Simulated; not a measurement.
Structure of amorphous Hf$_{18}$O$_{34}$ (periodic cell):

```
Hf9O17
1.0
    8.76192     0.00000     0.00000
    0.00000     8.76192     0.00000
    0.00000     0.00000     8.76192
Hf O
18 34
Cartesian
  7.08582   6.16787   0.73130
  3.10994   6.01128   3.66302
  7.88030   3.13354   7.05054
  0.60097   6.14413   6.54696
  7.00686   8.55018   7.20089
  8.41933   1.84515   1.59928
  4.87549   0.05424   1.67021
  0.24503   4.73578   3.44905
  6.01663   3.69142   3.64770
  5.68465   3.20348   0.42281
  0.88031   8.40170   4.39616
  2.55274   4.13078   0.26469
  3.59175   7.38263   7.14239
  1.57541   1.20148   7.21993
  5.90916   6.89856   4.82861
  2.70348   2.36952   3.21940
  1.67822   7.72996   1.44658
  4.83862   1.98264   6.17081
  3.54948   0.73400   7.18772
  8.74606   6.09247   1.81965
  3.84473   3.20181   1.58304
  2.56120   5.77327   1.66766
  7.96375   3.00110   3.27679
  2.94971   0.59262   2.23662
  1.22627   6.35055   4.53483
  3.58489   7.77234   0.41764
  1.84736   1.39087   4.84451
  7.91284   7.51847   5.49160
  6.91536   4.60817   8.12961
  6.38195   8.08765   0.46061
  1.20403   3.19937   1.75731
  5.28293   7.45676   2.95646
  2.34500   5.73505   7.61156
  4.10971   3.42458   7.76312
  0.07628   4.39421   5.77306
  6.15762   1.68102   7.74378
  6.40675   3.19451   5.62012
  8.28466   6.96344   8.01970
  6.01490   4.73344   1.75532
  4.45770   2.36763   4.17571
  5.81504   0.28127   5.57400
  0.02285   0.07726   2.65910
  8.42736   1.19611   6.52550
  1.21796   3.12906   7.79945
  2.20346   4.19019   3.97843
  3.73463   7.30561   5.11107
  6.11425   1.75007   1.89961
  0.89980   0.63480   0.28674
  7.19770   5.45085   4.02162
  4.78678   5.13888   4.38623
  1.59341   7.99122   6.52139
  5.58056   6.89398   6.95554
```

Methods: PBE, scalar-relativistic without spin-orbit coupling; r2SCAN, scalar-relativistic without spin-orbit coupling; HSE06, scalar-relativistic without spin-orbit coupling. Neutral PBE cell, which sets geometry, pressure and energy: sampling: a 2×2×2 Γ-centred mesh; Fermi-Dirac width 0.02 eV; no spin polarisation. The usual formal charges leave 4 electrons over, so the level spacing at the Fermi energy parts defect or band states and needn't be the band gap. Exact exchange is cut at the faces of this 9 Å cell, which leaves hybrid gaps a finite-size error.

It comes from a melt-quench run on a machine-learned potential (CHGNet), relaxed afterwards by DFT. O atoms were pushed apart under 1.9 Å during the dynamics, to hinder bonds among them. The hot cell started wider than the set density and was brought back towards it in steps. It is the lowest in DFT energy of 2 quenches. It is a model cell: composition and starting density were chosen by hand, and all elements were melted together. No dispersion term was used. Cooling ran many orders faster than in experiment, which tends to leave more defects and strain. Values belong to this one cell and scatter from quench to quench. The volume was held where the preparation left it.

Problem. Give the pressure, the energy against reference phases and the spacing of the highest filled and lowest empty levels.

Solution. 
| Property | Result |
|---|---|
| Pressure on a 2×2×2 Γ-centred mesh | 3.71 GPa |
| Largest force and stress component on that mesh (the relaxation ran on one k-point at (1/4, 1/4, 1/4)) | 0.07 eV/Å and 5.0 GPa |
| Energy relative to HfO2 (P2_1/c) + hcp Hf (lowest mix at this level among the phases computed, not always the ambient ones) | 0.236 eV/atom |
| Level spacing at the Fermi energy on a 2×2×2 Γ-centred mesh (PBE) | 0.80 eV |
| Level spacing at the Fermi energy at the zone centre (PBE) | 0.88 eV |
| Level spacing at the Fermi energy at the zone centre (r2SCAN) | 1.10 eV |
| Level spacing at the Fermi energy at the zone centre (HSE06) | 1.69 eV |
| Distance between the nearest levels spread over more than a fifth of the atoms or a third of the atoms of their main element (six at least) (PBE, zone centre) | 0.88 eV |

Problem. At PBE and the zone centre, how localised are the states just below and above the Fermi level (participation number: the atoms over which a state spreads)?

Solution. The highest filled state is spread over 11.7 atoms' worth, largest on Hf6, with weights by element (charge in smoothed Voronoi cells) Hf 0.63, O 0.37. The lowest empty state is spread over 25.8 atoms' worth, largest on Hf3, with weights by element (charge in smoothed Voronoi cells) Hf 0.56, O 0.44.

Neighbours within Hf-Hf 3.34 Å, Hf-O 2.74 Å, O-O 1.58 Å count as bonded. Two cations that share two anions don't count as bonded, nor two that share one unless they lie closer than Hf-Hf 3.25 Å.

Added carriers, by the program with PBE, scalar-relativistic without spin-orbit coupling on one k-point at (1/4, 1/4, 1/4). Charged cells keep the cell fixed and stand in a uniform background, with no image correction, at a width of 0.01 eV; where the count is odd the moment is locked at 1 μB, unless the neutral cell bore moments. Each starts from the undistorted neutral geometry alone. PBE's self-interaction favours spread-out carriers, so it can miss traps that a hybrid finds.

Problem. What happens at PBE when the cell takes an extra electron and the atoms relax?

Solution. Relaxation lowers the charged cell by 0.23 eV. The largest moves are O39 0.22 Å, O34 0.20 Å, Hf1 0.12 Å, O20 0.12 Å. The level that holds the added charge spreads over 17.7 atoms' worth, most on Hf12 (weight 0.13): a carrier spread over the cell. No bond crosses its cut-off with a change of over 0.15 Å (metal-metal contacts aside). Made neutral again at that geometry, the cell lies +0.40 eV from the neutral start (a closed shell was imposed there, with levels 0.39 eV apart, so this is an upper bound).

Problem. What happens at PBE when the cell takes a hole and the atoms relax?

Solution. Relaxation lowers the charged cell by 0.48 eV. The largest moves are O29 0.19 Å, Hf3 0.13 Å, Hf10 0.12 Å, O42 0.11 Å. The level that was emptied spreads over 15.6 atoms' worth, most on Hf6 (weight 0.17): a partly localised carrier. No bond crosses its cut-off with a change of over 0.15 Å (metal-metal contacts aside). Made neutral again at that geometry, the cell lies +0.42 eV from the neutral start (a closed shell was imposed there, with levels 0.18 eV apart, so this is an upper bound).

Problem. What happens at PBE when the cell takes two holes and the atoms relax?

Solution. Relaxation lowers the charged cell by 1.79 eV. The largest moves are O29 0.56 Å, O42 0.35 Å, O48 0.32 Å, O27 0.28 Å. The level that was emptied spreads over 26.2 atoms' worth, most on Hf17 (weight 0.10): a carrier spread over the cell. Bonds broken: Hf9-O47. Bonds formed: Hf11-O43. Made neutral again at that geometry, the cell lies +1.02 eV from the neutral start (a closed shell was imposed there, with levels 0.08 eV apart, so this is an upper bound).

A PBE run started with 1 μB on atoms that lack a bond or may hold spare charge lost its moments; other starts weren't tried.
